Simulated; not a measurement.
ZnO-ML on MoS2 (MoS2 trigonal-prismatic (1H); facing Zn atop S, held by symmetry; ZnO-ML a predicted or substrate-bound sheet, here free; layers strained to one cell), space group P3m1.

The geometry comes from a PBE+D3(BJ) relaxation.

```yaml
crystal:
  lattice:
    - [3.15398, 0.00000, 0.00000]
    - [-1.57699, 2.73143, 0.00000]
    - [0.00000, 0.00000, 24.47000]
  atoms:
    - { symbol: S, position: [0.66667, 0.33333, 0.37339] }
    - { symbol: Mo, position: [0.33333, 0.66667, 0.43744] }
    - { symbol: S, position: [0.66667, 0.33333, 0.50135] }
    - { symbol: Zn, position: [0.66667, 0.33333, 0.62183] }
    - { symbol: O, position: [0.33333, 0.66667, 0.62504] }
```

Method: HSE06 (plane waves to 420 eV, PAW). Spin–orbit coupling is left out; the runs are not spin-polarised. Its k-point mesh 9×9×1, Fermi–Dirac width 0.01 eV. HSE06 ran on meshes of its own (9×9×1); its edges and gaps are taken over the mesh and over extra points off it, mostly where PBE has its edges. A dipole correction is on.

Q: List the levels next to the gap at (0.333, 0.333, 0.000) of this cell's own (folded) zone, from the top of the valence band (the table ends after a fixed count of bands, which can cut a degenerate set).

A: 
```tsv
band	E − E_v (eV)
v4	-4.447
v3	-3.544
v2	-1.184
v1	-1.147
c1	1.099
c2	2.666
c3	3.196
c4	4.802
```
